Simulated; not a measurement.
Input for (Ca,Sr)ZrO3 alloy cell Ca3SrZr4O12 (GdFeO3-type perovskite start):

Input:
```yaml
crystal:
  lattice:
    - [0.000271512, -0.000000041, 5.703721554]
    - [5.850830491, 0.000000184, 0.000276073]
    - [0.000000255, 8.15549503, -0.000000059]
  atoms:
    - { symbol: Ca, position: [0.014391129, 0.547408234, 0.250000065] }
    - { symbol: Ca, position: [0.990292905, 0.456090667, 0.750000188] }
    - { symbol: Ca, position: [0.511169275, 0.950068957, 0.75000024] }
    - { symbol: Sr, position: [0.491550505, 0.038357319, 0.250000074] }
    - { symbol: Zr, position: [0.000530466, 0.000294248, -0.003037105] }
    - { symbol: Zr, position: [0.499469568, 0.499100662, -0.002322878] }
    - { symbol: Zr, position: [0.499469502, 0.499100521, 0.502322883] }
    - { symbol: Zr, position: [0.000530562, 0.00029439, 0.503037195] }
    - { symbol: O, position: [0.196305546, 0.30085305, 0.447372175] }
    - { symbol: O, position: [0.796227658, 0.704947211, 0.5582287] }
    - { symbol: O, position: [0.697170134, 0.199406237, 0.555142785] }
    - { symbol: O, position: [0.293974268, 0.791413764, 0.455153581] }
    - { symbol: O, position: [0.293974465, 0.791413988, 0.044846125] }
    - { symbol: O, position: [0.697170323, 0.199406602, 0.944857096] }
    - { symbol: O, position: [0.7962276, 0.704947487, 0.941771426] }
    - { symbol: O, position: [0.196305627, 0.30085311, 0.052627551] }
    - { symbol: O, position: [0.917414293, 0.957164978, 0.250000039] }
    - { symbol: O, position: [0.107741867, 0.045659774, 0.749999938] }
    - { symbol: O, position: [0.395353362, 0.537493876, 0.749999968] }
    - { symbol: O, position: [0.604730936, 0.475724926, 0.249999965] }
basis:
  ecutwfc: 420
  ecutrho_ratio: 4
  xc_grid: 2
kpoints:
  mp_grid: { grid: [4, 4, 3] }
  band_path: { path: [VBM, CBM], npoints: 4 }
hamiltonian:
  xc: pbe
  dispersion: none
  pseudopotentials: { kind: paw }
scf:
  n_extra_bands: 14
  occupations: { method: fermi_dirac, width: 0.01 }
output:
  forces: true
  stress: true
  eigenstates:
    kpoints:
      - [0.0, 0.0, 0.0]
      - [0.0, -0.5, 0.0]
      - [0.0, 0.0, -0.5]
      - [-0.5, 0.0, 0.0]
    e_range: [-4.0, 6.0]
    localisation: true
relax:
  f_tol: 0.03
  max_steps: 90
  cell: { stress_tol: 0.15 }
```

All values below come from PBE (plane waves to 420 eV, PAW). Scalar-relativistic, without spin–orbit coupling. Its k-point mesh 4×4×3, Fermi–Dirac width 0.01 eV.

What does the end of the output print (band table and long remarks left out, numbers rounded to eight decimals)?


```
SCF converged after 4 iterations
Free energy (F): -32575.519071 eV
Harris-Foulkes:  -32575.519071 eV  (|F-HF|=1.16e-10)
Internal energy: -32575.519071 eV  (E = F + TS)
E sigma→0 (E₀):  -32575.519071 eV
Fermi energy:    10.368556 eV
--- Per-component energies (eV) ---
  E_band       = -832.795521
  E_kinetic    = 4531.124672
  E_local      = -8942.572943  (includes V_loc(G=0)·N_el)
  E_nonlocal   = 1268.235396
  E_hartree    = 2937.834611
  E_xc         = -2133.340767
  E_vxc        = -2590.066018  (∫ρ·V_xc dr)
  E_paw        = -18975.949955  (= ΣΔE_a)
  E_vpaw       = -975.215743  (= ΣTr[D̂ρ^β])
  E_aug_tail   = 0.029567  (compensation charges beyond the density's cutoff)
  E_ewald      = -11260.879652
  E_smearing   = 0.000000  (= −TS)
  E_closure    = 0.000000  (closes the sum)
  Σ components = -32575.519071   (vs F -32575.519071, Δ=0.00e0)
--- Forces (eV/Å), atoms counted from 1 ---
  atom   1  Ca    -0.00089660    0.00000000     0.00010009
  atom   2  Ca     0.00091045     0.00000000     0.00077548
  atom   3  Ca    -0.00283128    0.00000000    -0.00055400
  atom   4  Sr    -0.00143562    0.00000000    -0.00251819
  atom   5  Zr     0.00155714     0.00000933     0.00370063
  atom   6  Zr    -0.00282640    -0.00199358    -0.00065955
  atom   7  Zr    -0.00282640     0.00199358    -0.00065955
  atom   8  Zr     0.00155714    -0.00000933     0.00370063
  atom   9  O      0.00149587    -0.00010026    -0.00053926
  atom  10  O     -0.00071603     0.00055275     0.00018701
  atom  11  O      0.00159188     0.00100362    -0.00070520
  atom  12  O      0.00019415    -0.00241849    -0.00097028
  atom  13  O      0.00019415     0.00241849    -0.00097028
  atom  14  O      0.00159188    -0.00100362    -0.00070520
  atom  15  O     -0.00071603    -0.00055275     0.00018701
  atom  16  O      0.00149587     0.00010026    -0.00053926
  atom  17  O     -0.00221161    0.00000000     0.00046658
  atom  18  O      0.00011382     0.00000000    -0.00029174
  atom  19  O      0.00243951     0.00000000    -0.00015449
  atom  20  O      0.00131599     0.00000000     0.00015137
  max |Σ_I F_I| component: 2.11e-6 eV/Å
--- Stress (GPa, compression-positive) ---
       -0.006386       0.000000      -0.002475
        0.000000      -0.015517       0.000000
       -0.002475       0.000000       0.001318
  P = ⅓ Tr σ = -0.0069 GPa (-0.069 kbar)
--- Relaxed structure (5 steps of the walk, 5 accepted, 2 SCFs on fresh bases) ---
  F+E_penalty+E_count = -32575.51907118 eV   max|allowed force component| = 3.701e-3 eV/Å   (the final SCF, on the basis selected at the relaxed cell)
  cell:  # Å, volume = 267.9530 Å³
    - [-0.00336829, 0.0, 5.66764078]
    - [5.82375286, 0.0, -0.00345806]
    - [0.0, 8.11808280, 0.0]
  atoms:
    - { symbol: Ca, position: [0.01410216, 0.54816424, 0.25000000] }
    - { symbol: Ca, position: [0.99046637, 0.45637803, 0.75] }
    - { symbol: Ca, position: [0.51154696, 0.94790872, 0.75000000] }
    - { symbol: Sr, position: [0.49016956, 0.03960143, 0.25000000] }
    - { symbol: Zr, position: [0.00077640, 0.00060352, -0.00309868] }
    - { symbol: Zr, position: [0.49966718, 0.49834452, -0.00226750] }
    - { symbol: Zr, position: [0.49966718, 0.49834452, 0.50226750] }
    - { symbol: Zr, position: [0.00077640, 0.00060352, 0.50309868] }
    - { symbol: O, position: [0.19695075, 0.30057860, 0.44630200] }
    - { symbol: O, position: [0.79556797, 0.70507535, 0.55839125] }
    - { symbol: O, position: [0.69737324, 0.19917266, 0.55408546] }
    - { symbol: O, position: [0.29365113, 0.79160307, 0.45684658] }
    - { symbol: O, position: [0.29365113, 0.79160307, 0.04315342] }
    - { symbol: O, position: [0.69737324, 0.19917266, 0.94591454] }
    - { symbol: O, position: [0.79556797, 0.70507535, 0.94160875] }
    - { symbol: O, position: [0.19695075, 0.30057860, 0.05369800] }
    - { symbol: O, position: [0.91902968, 0.95891722, 0.25000000] }
    - { symbol: O, position: [0.10667880, 0.04538796, 0.75000000] }
    - { symbol: O, position: [0.39643951, 0.53418630, 0.75] }
    - { symbol: O, position: [0.60359363, 0.47870065, 0.25000000] }
```

Cost: roughly 16 core-minutes.
